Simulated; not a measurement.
## Energy of rock-salt CdSe (model structure) less that of zinc-blende CdSe, by level of theory

No measured value is used here.

Problem. Put these levels in order of the energy of rock-salt CdSe (model structure) less that of zinc-blende CdSe that they give for CdSe, smallest first: LDA, PBE-D4, rVV10.

Solution. PBE-D4 (58 meV/atom), LDA (81 meV/atom), rVV10 (90 meV/atom)

Each level is taken at its own relaxed cell. The program's density-functional and Hartree–Fock values are scalar-relativistic unless marked +SOC, with PAW data made under PBE.

A model structure was made by putting elements into a prototype or built by hand; it is no filed structure, need not be a known phase, and can be a saddle point held by its symmetry.
